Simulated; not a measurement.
Ga on the Pb site (Ga_Pb) in orthorhombic CsPbBr3: one set of geometries, relaxed with PBE, evaluated (PAW, plane waves to 420 eV, 500 eV under r2SCAN) with PBE, r2SCAN.

Cell and caveats: 80-site cell; 1×2×1 shifted k-points; start: the Pb site; charged states image-corrected; no spin–orbit coupling; energies good to tenths of an eV; flagged in the runs: a host whose relaxation on this sampling wasn't shown to rest, a strain field that reaches the edge of the cell.

```csv
quantity,PBE,r2SCAN
host gap (eV),2.13,2.52
"ε(+1/0) above the VBM (eV), not thermodynamic with either functional",0.92,1.22
"ε(0/−1) above the VBM (eV), not thermodynamic with either functional",0.37,0.65
"neutral formation energy against alpha gallium, fcc Pb (eV)",1.34,1.63
largest moment on one atom at charge 0 (μB),0.24,0.28
```

PBE narrows the gap by 0.39 eV against r2SCAN, the highest level run, and puts the levels shown 0.29 eV lower above the valence-band maximum on average (from the rounded values).

The program is a quantum-chemistry and plane-wave code.
